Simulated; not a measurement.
BP under load (space group Imm2), PBEsol with spin-orbit coupling, rigid bands run with an electronic-structure code. Condition of this run: uniaxial stress along [110] of 1 GPa (compression positive) (the target of the relaxation). Band gap 1.08 eV, N_c = 3.21e19 cm⁻³ and N_v = 1.72e19 cm⁻³ at 300 K, conductivity masses along x (a = (0.00, 2.26, 2.26) Å; b = (2.26, 0.00, 2.26) Å; c = (2.25, 2.25, 0.00) Å) of 0.363 mₑ (electrons) and 0.423 mₑ (holes). Take k_BT = 0.02585 eV.

A film of it is 8 nm thick, with its normal along the direction named. Estimate the confinement energies in an infinite well.

ħ²π²/(2m t²) = 0.376 eV·nm²/(m/mₑ × t²) gives 16.2 meV for electrons and 13.9 meV for holes, so the gap would widen to about 1.11 eV. Finite barriers and nonparabolic bands lower this, and with several valleys or bands the heaviest mass along the normal sets the lowest level, not this average.

Find the intrinsic carrier density and the intrinsic Fermi level.

n_i = √(N_c N_v) exp(−E_g/2k_BT) = 2.35e19 × exp(−20.89) = 2.0e10 cm⁻³. The level lies (k_BT/2) ln(N_v/N_c) = -8 meV from mid-gap (positive towards the conduction band). Each 0.1 eV added to the gap lowers n_i by a factor of 6.9.

What built-in voltage has an abrupt junction with N_A = 1e17 and N_D = 1e17 cm⁻³, all dopants ionised?

V_bi = E_g/e − (k_BT/e) ln(N_c N_v/(N_A N_D)) = 1.08 − 0.02585 × 10.92 = 0.80 V, for the computed gap.

Rigid bands with the computed gap; masses take one relaxation time for all states.
